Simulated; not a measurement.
A computed series for Mg2Ge: pressure series

Start from Mg2Ge in the anti-fluorite structure (space group Fm-3m, No. 225; a = 6.421 Å).

Cell and atoms are relaxed at each pressure.

The values are results of PBE (plane waves to 420 eV, PAW, no SOC), not measurements.

```
pressure (GPa)  volume per atom (Å³/atom)
--------------  -------------------------
-2                                 23.061
-1                                 22.535
0                                  22.064
0.9                                21.683
2.1                                21.224
4.5                                20.425
9                                  19.246
15                                      ?
30                                 16.074
```

Task: Fit the third-order Birch–Murnaghan form P(V) = (3B₀/2)[(V₀/V)^(7/3) − (V₀/V)^(5/3)]·[1 + (3/4)(B₀′ − 4)((V₀/V)^(2/3) − 1)] (squares taken in P) to the rows shown and predict the withheld row.

Result: Least squares on the printed values gives V₀ = 22.067 Å³/atom, B₀ = 49.9 GPa, B₀′ = 4.0; this predicts 18.056 Å³/atom, and the run gives 18.062 Å³/atom, 0.006 higher.

The mesh was chosen for an insulator and is coarse for the gapless case. Load acts through the strain it causes; cell and atoms are relaxed under it. Whether these cells are dynamically stable was not tested. No other phases were tried under pressure. All final runs are without spin polarisation.

The program is a quantum-chemistry and plane-wave code.
